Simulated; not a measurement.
Na₃Bi (P6₃/mmc, No. 194), treated with PBE (PAW).

Numerical settings: plane-wave cutoff 500 eV, scalar-relativistic PAW data made under PBE.

Computed at the level's own relaxed cell.

Problem. Give the computed volume per atom, equilibrium lattice constant a and c axis length.

Solution. 
volume per atom: 31.65 Å³/atom
equilibrium lattice constant a: 5.477 Å
c axis length: 9.749 Å

Spin–orbit coupling is not included; it can shift volumes and moduli of such heavy elements.

The computed numbers hold no vibrational or temperature effects.
